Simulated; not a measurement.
Starting structure for a constructed model of the (100) surface of rock-salt TiN, a layer of Ta, one atom over each N (bottom of the slab: a bare face, its two planes held).

```xyz
13
Lattice="3.0030 0.0000 0.0000 0.0000 3.0030 0.0000 0.0000 0.0000 29.5000" Properties=species:S:1:pos:R:3 pbc="T T T"
N      0.0000     0.0000     8.1009
Ti     1.5015     1.5015     8.1009
N      1.5015     1.5015    10.2244
Ti     0.0000     0.0000    10.2244
N      0.0000     0.0000    12.3478
Ti     1.5015     1.5015    12.3478
N      1.5015     1.5015    14.4713
Ti     0.0000     0.0000    14.4713
N      0.0000     0.0000    16.5947
Ti     1.5015     1.5015    16.5947
N      1.5015     1.5015    18.7182
Ti     0.0000     0.0000    18.7182
Ta     1.5015     1.5015    21.3991
```

Level of theory: PBE (plane waves to 420 eV, PAW).

Model: 13-atom slab, 13.3 Å thick at the start with caps and adatoms (thin: gaps and levels are the slab's own), 12x12x1 mesh, Fermi-Dirac 0.1 eV, dipole correction, 4 atoms held, the rest relaxed; symmetry of the start imposed; no spin, no spin-orbit, no U. Held atoms (counted from 1): 1, 2, 3, 4.

Question: Which atoms move most when this structure relaxes, how far, and what energy is gained?

Answer: the energy falls by 1.13 eV. In PBE it is, or lies within 0.01 eV a 1x1 cell of, the lowest of the 2 structures of its composition computed so far; subsurface sites and larger cells were not tried. Moves over a fifth of the largest (Å, atoms counted from 1):

| atom | Δx | Δy | Δz |
|---|---|---|---|
| Ta13 | 0.00 | 0.00 | -0.61 |

Path of the relaxation:

| step | E − E_final (eV) | largest force component (eV/Å) |
|---|---|---|
| 1 | 1.128 | 2.253 |
| 2 | 0.552 | 2.295 |
| 3 | 0.110 | 1.121 |
| 4 | 0.031 | 0.791 |
| 6 | 0.002 | 0.078 |
| 7 | 0.000 | 0.067 |
| 8 | 0.000 | 0.004 |
